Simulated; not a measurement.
An input (PBE, PAW, 420 eV (no spin-orbit coupling)):

Input:
```yaml
crystal:
  lattice:
    - [4.2634264055, 0, 0]
    - [2.1317132027, 3.6922355743, 0]
    - [0, 0, 21.9621461662]
  atoms:
    - { symbol: Sr, position: [0.3333333333, -0.1666666667, 0.3414966799] }
    - { symbol: Sr, position: [1, -0.5, 0.5] }
    - { symbol: Sr, position: [1.6666666667, -0.8333333333, 0.6585033201] }
basis: { ecutwfc: 420, ecutrho_ratio: 4, xc_grid: 2, fft_grid_basis: typed }
kpoints: { mp_grid: { grid: [13, 13, 1] } }
hamiltonian:
  xc: pbe
  dispersion: none
  pseudopotentials: { kind: paw }
scf: { occupations: { method: fermi_dirac, width: 0.05 }, convergence: { dr2_threshold: 0.0000000003 } }
relax: { f_tol: 0.01, max_steps: 50 }
output: { forces: true, stress: true }
checkpoint: { write: state.ck, write_every: 1000 }
```

Which symmetry and how many k-points will the program report, and about how many plane waves at Γ?

Space group P-3m1 (ITA 164) with 12 operations, k-points 21 of 169, and 6715 plane waves at Γ.

Stability against distortions was not tested. The cell was made from Sr in the fcc (Cu type) structure (space group Fm-3m, No. 225) by this change: a free-standing slab of 3 layers (3 atoms, 1 a layer) is cut normal to [111], with 15 Å of vacuum and the in-plane cell held at bulk.
